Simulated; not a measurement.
**PtSe2, pressure series**

Consider PtSe₂ in the CdI2 type structure (space group P-3m1, No. 164; layered). Relaxed at zero pressure with the functional below, it has a = 3.739 Å and c = 4.630 Å; this c is well short of the measured one, as the functional binds the layers too strongly.

Cell and atoms are relaxed at each pressure.

Method: Kohn–Sham DFT with the PBEsol-D3(BJ) functional, run with PAW and 420 eV plane waves, no spin-orbit coupling.

| P (GPa) | V (Å³/atom) |
|---|---|
| -1.99 | 19.203 |
| -1.00 | 18.922 |
| 0.30 | 18.620 |
| 0.70 | 18.536 |
| 1.50 | 18.375 |
| 3.00 | 18.106 |
| 5.00 | 17.788 |
| 7.50 | 17.437 |
| 10.00 | 17.125 |

Problem. Fit a third-order Birch–Murnaghan equation of state.

Solution. Least squares on P(V) = (3B₀/2)[(V₀/V)^(7/3) − (V₀/V)^(5/3)]·[1 + (3/4)(B₀′ − 4)((V₀/V)^(2/3) − 1)] gives V₀ = 18.69 Å³/atom, B₀ = 84 GPa and B₀′ = 7.4.

Load acts through the strain it causes; cell and atoms are relaxed under it. Stability against distortions was not tested. Competing high-pressure phases were not computed. All final runs are without spin polarisation.
